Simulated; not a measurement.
This concerns the surface energy of the Ir(111) slab, the mean of its two faces. Reaction: 5 Ir (fcc) → cell A.

A: a slab of Ir (fcc, Fm-3m) cut along (111), 5 atoms, hexagonal cell of 2.74 Å (6.5 Å²), symmetry P-3m1, 8.8 Å thick under 16 Å of vacuum, in-plane vectors held at the crystal's; planes from bottom to top: Ir × 5; all atoms within 0.5 Å of the crystal's sites, so no reconstruction; spin state with PBE: run without spin.

The program with PAW potentials; structures come from PBE relaxations, nuclei static, no net charge. The program runs with its default PAW set. Other levels take these structures. The lattices are those relaxed with PBE, so at other levels the solids can be strained, which can shift their values. A dispersion term was computed with PBE (D3(BJ)) and r2SCAN (D4) only, and is taken off here. The runs are scalar-relativistic, without spin-orbit coupling.

Measured surface energy, not of this face alone: 3.00 J/m² (average face, approximate extrapolation to 0 K; as tabulated in arXiv:mtrl-th/9602003). It is no value for one ideal face, so it sets the scale and ranks no level.

What do the levels (PBE, LDA, PBEsol, RPBE, r2SCAN) give beside the measured value?


```tsv
Functional	computed (J/m²)	computed less measured
PBE	2.30	-0.70
LDA	2.89	-0.11
PBEsol	2.73	-0.27
RPBE	2.07	-0.93
r2SCAN	2.56	-0.44
```

The levels span 0.82 J/m², from RPBE (2.07) to LDA (2.89).
